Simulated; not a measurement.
Here is the system:

```
AlP
1.0
    0.00000     2.88833     2.73931
    2.73931     0.00000     2.73931
    2.73931     2.88833     0.00000
P Al
1 1
Direct
  0.25000   0.25000   0.25000
  0.00000   0.00000   0.00000
```

No spin polarisation.

Computed with plane-wave PAW DFT at the r2SCAN level (unnamed code 500 eV), no SOC. Γ-centred 10×10×10 mesh, Fermi–Dirac width 0.05 eV.

Q: What is the computed gap character?

A: Indirect, Γ → X.

Q: Estimate the stress (xx, yy, zz, yz, xz, xy; compression positive).

A: (-2.98, -7.17, -2.98, 0.00, 0.00, 0.00) GPa.

Q: What is the computed valence-band top at Γ (three highest levels, from the VBM)?

A: 0.00, 0.00, -0.28 eV.

The cells carry an imposed strain or load. Stability against distortions was not tested. The cell was made from AlP in the zinc blende structure (space group F-43m, No. 216) by this change: uniaxial strain ε_yy = +5.44 %.
